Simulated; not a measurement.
The reference is InP in the zinc blende structure (space group F-43m, No. 216).

```xyz
2
Lattice="0.0000 2.9798 2.9798 2.9798 0.0000 2.9798 2.9798 2.9798 0.0000" Properties=species:S:1:pos:R:3 pbc="T T T"
In     0.0000     0.0000     0.0000
P      1.4899     1.4899     1.4899
```

Cartesian axes are those of the cell as printed.

Computed with plane-wave PAW DFT at the PBE level (unnamed code 420 eV), no SOC.

Strains are applied to the cell and any free atomic positions relax.

One change was made to it. Results:

The valence-band top at Γ (three highest levels, from the VBM) goes from 0.00, 0.00, 0.00 eV to 0.00, 0.00, -0.14 eV; the valley order (the lowest conduction-band minima on the path, energy above the VBM, named in the base's zone) goes from Γ 0.44 eV; L along ⟨111⟩ 1.38 eV; X along ⟨100⟩ 1.85 eV to Γ 0.23 eV; L along [111] 1.25 eV; the pressure (mean of the normal stresses, compression positive) goes from zero to -16.5 kbar.

What was done to the base?
A. uniaxial strain ε_zz = +0.50 %
B. uniaxial strain ε_zz = +2.00 %
C. uniaxial strain ε_zz = +3.00 %
D. uniaxial strain ε_zz = −0.50 %

C, uniaxial strain ε_zz = +3.00 %. For comparison, the valley order in the other runs: uniaxial strain ε_zz = +0.50 % gives Γ 0.41 eV; L along [111] 1.36 eV; X along [010] 1.84 eV; X along [001] 1.87 eV; uniaxial strain ε_zz = −0.50 % gives Γ 0.45 eV; L along [1-11] 1.38 eV; X along [001] 1.81 eV; X along [100] 1.83 eV; uniaxial strain ε_zz = +2.00 % gives Γ 0.30 eV; L along [111] 1.30 eV.

The levels and masses belong to the bands next to the band gap. Whether these cells are dynamically stable was not tested.
